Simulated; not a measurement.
Base system: PbF2 in the fluorite structure (space group Fm-3m, No. 225; a = 5.899 Å). Axes: x, y, z lie along the cube axes.

Calculations: PBEsol, no SOC.

Perturbation: uniaxial strain ε_zz = +1.00 %, all other strain components held at zero; the atoms relax in the strained cell.

Q: Predict the stress tensor and what it implies for the stiffness.

A: Stress of the strained cell less that of the base (GPa, compression positive):
```
  -0.56    0.00    0.00
   0.00   -0.56    0.00
   0.00    0.00   -1.11
```

Then −Δσ_ii/ε with ε = 0.0100 gives relaxed-ion elastic constants: C33 ≈ 111 GPa, C13 ≈ 56 GPa and C23 ≈ 56 GPa.

Whether these cells are dynamically stable was not tested.
